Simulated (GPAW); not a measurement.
# Input and output of a self-consistent single point for MoSi2 (I4mm, 3 atoms in the cell) (GPAW)

Method of the run: PBE, GPAW PAW datasets PBE (gpaw-data 1.0.1) (plane waves; GPAW).

Input as run:

```python
from ase import Atoms
from ase.units import GPa
from gpaw import GPAW

atoms = Atoms(['Si', 'Si', 'Mo'],
              cell=[[-1.596975, 1.596975, 3.905375],
                    [1.596975, -1.596975, 3.905375],
                    [1.596975, 1.596975, -3.905375]],
              positions=[[-0.000000, 0.000000, 5.244145],
                         [-0.000000, 0.000000, 2.616601],
                         [0.000000, 0.000000, 0.000000]],
              pbc=True)

calc = GPAW(mode={'name': 'pw', 'ecut': 600},
            xc='PBE',
            kpts=(7, 7, 7),
            occupations={'name': 'methfessel-paxton', 'width': 0.1, 'order': 0},
            nbands=-7,
            convergence={'density': 1e-05},
            symmetry={'symmorphic': False, 'tolerance': 0.0005},
            maxiter=150)

atoms.calc = calc

energy = atoms.get_potential_energy()
print('Energy (eV):', round(energy, 6))
forces = atoms.get_forces()
print('Forces (eV/Ang):')
print(forces.round(5))
stress = atoms.get_stress()
print('Stress (GPa, Voigt):', (stress / GPa).round(4))
```

Output, abridged:

```
Input parameters:
  convergence: {density: 1e-05}
  kpts: [7 7 7]
  maxiter: 150
  mode: {ecut: 600,
         name: pw}
  nbands: -7
  occupations: {name: methfessel-paxton,
                order: 0,
                width: 0.1}
  symmetry: {symmorphic: False,
             tolerance: 0.0005}
  xc: PBE

species:
  Si:
    name: Silicon
    Z: 14.0
    valence: 4
    core: 10
    charge: 0.0
    file: Si.PBE.gz

    # Using partial waves for Si as LCAO basis

  Mo:
    name: Molybdenum
    Z: 42.0
    valence: 14
    core: 28
    charge: 0.0
    file: Mo.PBE.gz

    # Using partial waves for Mo as LCAO basis

Reference energy: -125906.761132  # eV

Spin-paired calculation

Convergence criteria:
 Maximum [total energy] change in last 3 cyles: 0.0005 eV / valence electron
 Maximum integral of absolute [dens]ity change: 1e-05 electrons / valence electron
 Maximum integral of absolute [eigenst]ate change: 4e-08 eV^2 / valence electron
 Maximum number of scf [iter]ations: 150

Symmetries present (total): 8
Symmetries with fractional translations: 0
343 k-points: 7 x 7 x 7 Monkhorst-Pack grid
40 k-points in the irreducible part of the Brillouin zone
       k-points in crystal coordinates                weights
   0:     0.00000000    0.00000000    0.00000000          1/343
   1:     0.14285714   -0.14285714    0.00000000          4/343
   2:     0.14285714   -0.14285714    0.14285714          4/343
   [... 7 lines left out ...]
          ...
  39:     0.42857143    0.42857143    0.42857143          8/343

Wave functions: Plane wave expansion
  Cutoff energy: 600.000 eV
  Number of coefficients (min, max): 1315, 1343
  Pulay-stress correction: 0.000000 eV/Ang^3 (de/decut=0.000000)

Occupation numbers: Methfessel-Paxton:
  width: 0.1000  # eV
  order: 0

Eigensolver

Densities:
  Coarse grid: 27*27*27 grid
  Fine grid: 54*54*54 grid
  Total Charge: 0.000000

Density mixing:
  Method: separate
  Backend: pulay
  Linear mixing parameter: 0.05
  old densities: 5
  Damping of long wavelength oscillations: 50

Hamiltonian:
  XC and Coulomb potentials evaluated on a 54*54*54 grid
  External potential:
    NoExternalPotential

XC parameters: PBE with 2 nearest neighbor stencil

Number of atoms: 3
Number of atomic orbitals: 21
Number of bands in calculation: 18
Number of valence electrons: 22
Bands to converge: occupied

Density initialized from atomic densities
  18 bands from LCAO basis set

Atomic positions and initial magnetic moments

Positions:
   0 Si    -0.000000    0.000000    5.244145    ( 0.0000,  0.0000,  0.0000)
   1 Si    -0.000000    0.000000    2.616601    ( 0.0000,  0.0000,  0.0000)
   2 Mo     0.000000    0.000000    0.000000    ( 0.0000,  0.0000,  0.0000)

Unit cell:
           periodic     x           y           z      points  spacing
  1. axis:    yes   -1.596975    1.596975    3.905375    27     0.1095
  2. axis:    yes    1.596975   -1.596975    3.905375    27     0.1095
  3. axis:    yes    1.596975    1.596975   -3.905375    27     0.0836

  Lengths:   4.511387   4.511387   4.511387
  Angles:  138.537182 138.537182  60.081267

Effective grid spacing dv^(1/3) = 0.1265

     iter     time        total  log10-change:
                         energy   eigst   dens
iter:   1 --:--:--   -24.432864
iter:   2 --:--:--   -24.232508   -0.62  -1.11
iter:   3 --:--:--   -23.578817   -1.19  -1.14
iter:   4 --:--:--   -23.587222   -2.57  -1.28
iter:   5 --:--:--   -23.513669   -1.59  -1.34
iter:   6 --:--:--   -23.500388   -3.12  -2.03
iter:   7 --:--:--   -23.494439   -3.20  -2.25
iter:   8 --:--:--   -23.497626c  -3.81  -2.64
iter:   9 --:--:--   -23.494196c  -3.52  -2.56
iter:  10 --:--:--   -23.494198c  -4.70  -3.26
iter:  11 --:--:--   -23.494186c  -6.38  -3.48
iter:  12 --:--:--   -23.494175c  -5.73  -3.52
iter:  13 --:--:--   -23.494175c  -6.93  -3.96
iter:  14 --:--:--   -23.494173c  -6.54  -3.97
iter:  15 --:--:--   -23.494172c  -6.78  -4.00
iter:  16 --:--:--   -23.494172c  -7.68c -4.19
iter:  17 --:--:--   -23.494172c  -7.55c -4.25
iter:  18 --:--:--   -23.494172c  -7.58c -4.41
iter:  19 --:--:--   -23.494172c  -8.20c -4.61
iter:  20 --:--:--   -23.494172c  -8.80c -4.68
iter:  21 --:--:--   -23.494172c  -8.42c -4.73
iter:  22 --:--:--   -23.494172c  -9.20c -5.09c

Converged after 22 iterations.

Dipole moment: (-0.000000, -0.000000, 0.159832) |e|*Ang

Energy contributions relative to reference atoms: (reference = -125906.761132)

Kinetic:         +3.344181
Potential:       -3.456289
External:        +0.000000
XC:             -23.081115
Entropy (-ST):   -0.001571
Local:           -0.300163
SIC:             +0.000000
--------------------------
Free energy:    -23.494957
Extrapolated:   -23.494172

Showing only first 2 kpts
 Kpt  Band  Eigenvalues  Occupancy
  0     9      9.55731    2.00000
  0    10     12.69721    0.00000
  0    11     15.30450    0.00000
  0    12     15.34568    0.00000

  1     9     10.73771    2.00000
  1    10     10.91385    2.00000
  1    11     14.51401    0.00000
  1    12     15.66638    0.00000

Fermi level: 12.24011

No gap
No difference between direct/indirect transitions
Energy (eV): -23.494172

Forces in eV/Ang:
  0 Si    0.00000   -0.00000   -0.63761
  1 Si    0.00000    0.00000    0.28308
  2 Mo    0.00000    0.00000    0.35463

Stress tensor:
    -0.030181     0.000000     0.000000
     0.000000    -0.030181     0.000000
     0.000000     0.000000    -0.036343
Stress (GPa, Voigt): [-4.8355 -4.8355 -5.8228  0.      0.      0.    ]
```

The run converged in 22 iterations. GPAW prints stress with tension positive.

The starting cell has typed, rounded lattice constants, without a prior relaxation at this level. Its lattice was rescaled by up to half a per cent. One atom was moved a little off its site on purpose. Spin polarisation is off. With a pressure of about 5 GPa the cell is away from its equilibrium volume at this level.

Cost on one core of a shared machine: roughly 30 s.
